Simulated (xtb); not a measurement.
xtb 6.7.1, GFN2-xTB: Cu(NMe2)(nacnac)(NH3)2 (CC1=CC(C)=[N](C)->[Cu](<-[NH3])(<-[NH3])([N](C)C)[N]1C), charge 0, multiplicity 2, 40 atoms. The geometry is a generated start, not checked to be a minimum at this level.

| Item | Value |
|---|---|
| method | GFN2-xTB |
| --acc | 1 (default) |
| --etemp (K) | 300 (default) |
| detailed input (--input) | none: ANC optimiser, Lindh (1995) Hessian, microcycle=20, maxdispl=1.0, hlow=0.01 (default) |
| basis functions | 91 |
| valence electrons | 97 |

Charge 0 and multiplicity 2 are set for this test and not shown to be the ground state. GFN-xTB has no spin term: --uhf 1 sets the occupations alone.

The structure is relaxed from this start with --opt LEVEL for the levels crude, sloppy, loose, lax, normal, tight, vtight, extreme, once each. Up to the end of the extreme run atoms move by at most 1.8 Å along an axis.

Q: What is the loosest level that ends within 20 meV of the extreme run, and how many cycles does it take?

A: normal: 92 cycles against 109, ending 0.19 meV above.

| level | cycles | energy above the extreme run (meV) | gradient norm (eV/Å) |
|---|---|---|---|
| crude | 1 | 450 | 0.16 |
| sloppy | 1 | 450 | 0.16 |
| loose | 1 | 450 | 0.16 |
| lax | 4 | 450 | 0.11 |
| normal | 92 | 0.19 | 0.029 |
| tight | 96 | 0.058 | 0.0083 |
| vtight | 107 | under 0.01 | 0.0018 |
| extreme | 109 | — | 0.0017 |
